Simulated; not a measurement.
Starting structure for a constructed model of the (111) surface of fcc Au, a layer of Fe in place of the second plane (bottom of the slab: a bare face, its two planes held).

```yaml
crystal:
  lattice:
    - [2.93959, 0.00000, 0.00000]
    - [-1.46980, 2.54576, 0.00000]
    - [0.00000, 0.00000, 28.00000]
  atoms:
    - { symbol: Au, position: [0.33333, 0.66667, 0.28656] }
    - { symbol: Au, position: [0.66667, 0.33333, 0.37228] }
    - { symbol: Au, position: [0.00000, 0.00000, 0.45800] }
    - { symbol: Au, position: [0.33333, 0.66667, 0.54372] }
    - { symbol: Fe, position: [0.66667, 0.33333, 0.62858] }
    - { symbol: Au, position: [0.00000, 0.00000, 0.71344] }
```

The numbers are results of PBE (plane waves to 420 eV, PAW), not measurements.

Model: 6-atom slab, 12.0 Å thick at the start, 15x15x1 mesh, Fermi-Dirac 0.1 eV, dipole correction, 2 atoms held, the rest relaxed; held to the start's symmetry, so lower structures may exist; spin-polarised, no spin-orbit, no U. Held atoms (counted from 1): 1, 2.

Problem. Which atoms move most when this structure relaxes, how far, and what energy is gained?

Solution. the energy falls by 0.26 eV. The run ends with a moment of 3.1 μB a cell. In PBE it lies 0.04 eV a 1x1 cell over the lowest computed structure of the same composition (a layer of Fe in place of the third plane). Moves over a fifth of the largest (Å, atoms counted from 1):

| atom | Δx | Δy | Δz |
|---|---|---|---|
| Au6 | 0.00 | 0.00 | -0.50 |
| Fe5 | 0.00 | 0.00 | -0.23 |

Path of the relaxation:

| step | E − E_final (eV) | largest force component (eV/Å) |
|---|---|---|
| 1 | 0.256 | 0.898 |
| 2 | 0.050 | 0.388 |
| 3 | 0.009 | 0.091 |
| 4 | 0.000 | 0.026 |
| 5 | 0.000 | 0.005 |
